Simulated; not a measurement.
# Short convergence ladders for Ga (Cmce, 4 atoms in the cell)

```
Ga
1.0
    2.24870    -3.81085     0.00000
    2.24870     3.81085     0.00000
    0.00000     0.00000     4.50735
Ga
4
Direct
  0.15490   0.84510   0.91900
  0.34510   0.65490   0.41900
  0.65490   0.34510   0.58100
  0.84510   0.15490   0.08100
```

Base method: PBEsol, default PAW files made with PBE (plane waves).

Base settings: basis.ecutwfc = 30.9 Ry; kpoints.mp_grid.grid = 9 9 7; hamiltonian.xc = pbesol; hamiltonian.pseudopotentials = {kind: paw} (the program's default PAW files); scf.occupations.method = gaussian; scf.occupations.width = 0.0073 Ry.

**Zone-centre phonons against the cutoff**

In this ladder: phonons.method = dfpt.

The mesh stays at the base's, so the ladder's end is converged at best in this setting alone.

Frequencies are those of the unrelaxed cell, without the LO-TO term of polar crystals.

Only quantities that move along the ladder and can be compared are tabulated.

```tsv
basis.ecutwfc	highest zone-centre frequency (cm⁻¹)	lowest optical frequency (cm⁻¹)
15.4 Ry	239.8	93.7
21.7 Ry	237.2	41.9
30.9 Ry	239.9	39.7
46.3 Ry	239.9	39.7
```

Coarsest basis.ecutwfc that holds the lowest optical frequency within 1 cm⁻¹ of the last step, with all finer ones: 30.9 Ry; the step before is off by 2.2 cm⁻¹.

Coarsest basis.ecutwfc that holds the highest zone-centre frequency within 1 cm⁻¹ of the last step, with all finer ones: 30.9 Ry; the step before is off by 2.7 cm⁻¹.

**Zone-centre phonons against the mesh**

In this ladder: phonons.method = dfpt.

Frequencies are those of the unrelaxed cell, without the LO-TO term of polar crystals.

Only quantities that move along the ladder and can be compared are tabulated.

```csv
kpoints.mp_grid.grid,highest zone-centre frequency (cm⁻¹),lowest optical frequency (cm⁻¹)
3 3 2,222.4,68.5
3 3 3,239.8,57.2
4 4 3,226.6,-29.5
9 9 7,239.9,39.7
13 13 11,241.8,54.4
```

Coarsest kpoints.mp_grid.grid that holds the highest zone-centre frequency within 10 cm⁻¹ of the last step, with all finer ones: 9 9 7; the step before is off by 15 cm⁻¹.

Coarsest kpoints.mp_grid.grid that holds the lowest optical frequency within 10 cm⁻¹: not settled: the last two steps still differ by more than the tolerance, so the ladder does not show it. The negative value at 4 4 3 stands for an imaginary frequency, which the finer meshes do not have.

On the base run: the starting cell has typed, rounded lattice constants, without a prior relaxation at this level. Its lattice was rescaled by up to half a per cent.

Keys are those of the program.
